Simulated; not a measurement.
A stack in vacuum: Al-slab (3×3) on MoS2 (√7×√7), twisted by 199.1° (MoS2 trigonal-prismatic (1H); the planes next to the gap being S below and Al above; layers strained to one cell); the local minimum reached from a spacing of 2.9 Å, and another start can end elsewhere.

All values below come from PBE+D3(BJ) (plane waves to 420 eV, PAW). Spin–orbit coupling is left out; the runs are not spin-polarised. Its k-point mesh 5×5×1, Fermi–Dirac width 0.05 eV. A dipole correction is on.

**Question.** Predict its spacing, binding and band alignment.

**Answer.** 
* **gap between facing atomic planes**: 2.49 Å
* **step of the vacuum level across the stack (top less bottom)**: -0.66 eV
* **in-plane strain of Al-slab against the same thin slab relaxed alone**: +0.9 %
* **interaction energy of the frozen layers**: -46.9 meV/Å²
* **interaction energy without the D3 term at this geometry**: +0.8 meV/Å²
* **work functions of the lower and upper faces**: 4.49 and 3.83 eV
* **estimate of the barrier from a rigid shift of the sheet's edges**: withheld, since binding this strong or this close can mix the sheet's bands with the metal's
* **work function of the free Al-slab face**: 4.05 eV
* **electron barrier by the Schottky–Mott rule, from the layers frozen as in the stack**: -0.04 eV
